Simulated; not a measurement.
Given:

```yaml
crystal:
  lattice:
    - [0.04212, 3.26211, 3.15886]
    - [3.26211, 0.04212, 3.15886]
    - [3.30423, 3.30423, 0.00000]
  atoms:
    - { symbol: Cd, position: [0.00279, 0.00279, 0.99721] }
    - { symbol: Te, position: [0.24721, 0.24721, 0.25279] }
```

The numbers are results of PBE with spin-orbit coupling, rigid bands (plane waves, PAW), not measurements. Condition of this run: biaxial stress in (110) of 1 GPa (compression positive) (the target of the relaxation). How the cell was made: cell and atoms relaxed with PBEsol, then loaded as said.

Question: Predict the electron conductivity mass (n e² τ/σ) at 300 K, by direction if it differs.

Answer: 0.069 (x), 0.069 (y), 0.065 (z) mₑ.

Question: Predict the hole conductivity mass (n e² τ/σ) at 300 K, by direction if it differs.

Answer: 0.41 (x), 0.41 (y), 0.35 (z) mₑ, from the diagonal of the conductivity tensor. The tensor also has a large xy term, so x and y are not principal axes: holes are much heavier along the normal to the loaded (110) plane than along the perpendicular direction in the xy plane.

Question: And the band gap?

Answer: 0.49 eV at this level; semilocal functionals usually fall short of the measured gap.

Rigid bands, one relaxation time for all states, no polarons. Geometry: cell and atoms relaxed with PBEsol.

The cell is ordinary zinc-blende CdTe (space group No. 216), lowered to Imm2 by the applied stress; x, y and z are the cubic axes. The masses are those at low doping.
